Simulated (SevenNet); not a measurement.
NiAs-type MnAs

All values below come from the machine-learned potential SevenNet-0 (trained on PBE and PBE+U data).

Cell (relaxed at this level):

MnAs is taken in the hexagonal space group P6₃/mmc (No. 194), the NiAs type structure, Pearson symbol hP4. Lattice parameters: a = b = 3.6732 Å, c = 5.3649 Å, α = β = 90.00°, γ = 120.00°. Mn on 2a has 6 As at 2.509 Å and 2 Mn at 2.682 Å. As on 2c sees 6 Mn at 2.509 Å. (Neighbours: up to the widest gap in distance over summed covalent radii, below 1.35, at either atom; far metal-metal contacts left out.)

```yaml
lattice_constant_a: 3.673 Å
c axis length: 5.365 Å
```

Measured, for comparison: lattice constant a 3.722 Å, lattice parameter c 5.702 Å (room temperature, not corrected to a static lattice; as tabulated in Gonçalves et al. (2011), arXiv:1402.0352). Computed (rounded) less measured: lattice constant a -1.3 %, lattice parameter c -5.9 %. The measured cell is that of the ferromagnet, whose magnetic order is coupled to its lattice; the model has no spin variable, so no magnetic order was set.

A machine-learned potential is trained on density-functional data: it inherits that level's misses and adds fitting errors of its own.

Note: the model gives imaginary modes for this phase, at the zone centre among other points, so the cell above, relaxed with its symmetry kept, is a saddle point of the model and not a minimum; this model's volume lies 8 % below that of the starting cell (a measured, published or database cell).
